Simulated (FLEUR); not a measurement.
Short convergence ladders for K (Im-3m, 1 atom in the cell)

```xyz
1
Lattice="-2.6532 2.6532 2.6532 2.6532 -2.6532 2.6532 2.6532 2.6532 -2.6532" Properties=species:S:1:pos:R:3 pbc="T T T"
K      0.0000     0.0000     0.0000
```

Base method: PBE, all-electron FLAPW (FLEUR), scalar-relativistic valence run with FLEUR.

Base settings: Kmax = 3.8 1/bohr; GmaxXC = 15.2 1/bohr; xcFunctional = pbe; jspins = 1; l_soc = F; mode = hist; fermiSmearingEnergy = 0.00367493 Htr; mesh (inpgen div1-3) = 4 4 4; inpgen gamma flag = true; Gmax = 15.2 1/bohr.

Core times come from one kind of shared machine, to one figure; runs under 30 s give none.

**Shifted k-point meshes**

In this ladder: kpt_gamma = false.

Only quantities that move along the ladder and can be compared are tabulated.

| kpt_div | free energy less the last step's (meV/atom) | core time / last (rough) |
|---|---|---|
| 2 2 2 | 132.54 | – |
| 4 4 4 | -9.91 | – |
| 6 6 6 | -9.94 | – |
| 8 8 8 | -2.42 | 0.10 |
| 10 10 10 | -0.45 | 0.1 |
| 14 14 14 | -0.01 | 0.2 |
| 26 26 26 | 0.00 | 1 |

Coarsest kpt_div that holds the free energy within 5 meV/atom of the last step, with all finer ones: 8 8 8, at about 0.10 of the last step's time; the step before is off by 9.9 meV/atom.

Two neighbours can agree and both be off: 4 4 4 and 6 6 6 differ by 0.03 meV/atom in the free energy, yet lie about 9.9 meV/atom from the last step.

**The width of Fermi-Dirac smearing**

In this ladder: kpt_div = 7 7 7; kpt_gamma = false.

Narrow widths need finer meshes than wide ones, so the last steps can hold mesh noise.

Only quantities that move along the ladder and can be compared are tabulated; pressure and forces are left out, as mesh noise rules them at narrow widths.

| fermiSmearingEnergy | free energy less the last step's (meV/atom) | energy extrapolated to zero width less the last step's (meV/atom) |
|---|---|---|
| 0.0367493 Htr | -1117.52 | -131.97 |
| 0.0183747 Htr | -266.55 | -5.90 |
| 0.0110248 Htr | -63.81 | 0.87 |
| 0.00734986 Htr | 0.00 | 0.00 |

Widest fermiSmearingEnergy that holds the free energy within 5 meV/atom: not settled: the last two steps still differ by 64 meV/atom, over half the tolerance, so the ladder does not show it.

Widest fermiSmearingEnergy that holds the energy extrapolated to zero width within 2 meV/atom of the last step, with all finer ones: 0.0110248 Htr; the step before is off by 5.9 meV/atom.

The extrapolation to zero width removes most of the smearing's effect on the energy.

**The mesh under tetrahedron occupations**

In this ladder: mode = tetra; fermiSmearingEnergy = 0.0001 Htr.

Only quantities that move along the ladder and can be compared are tabulated.

| kpt_div | free energy less the last step's (meV/atom) |
|---|---|
| 4 4 4 | 195.87 |
| 5 5 5 | 130.20 |
| 6 6 6 | 95.20 |
| 7 7 7 | 68.99 |
| 9 9 9 | 39.53 |
| 11 11 11 | 23.51 |
| 13 13 13 | 14.03 |
| 16 16 16 | 5.79 |
| 20 20 20 | 0.00 |

Coarsest kpt_div that holds the free energy within 5 meV/atom: not settled: the last two steps still differ by 5.8 meV/atom, over half the tolerance, so the ladder does not show it.

On the base run: the starting cell has typed, rounded lattice constants, without a prior relaxation at this level. Its lattice was rescaled by up to half a per cent. Values depend on the basis (sphere radii, cutoffs, local orbitals), which need not be converged.

Left out of this page: 1 run of the series outside the window shown, repeating another row's setting, or not comparable.
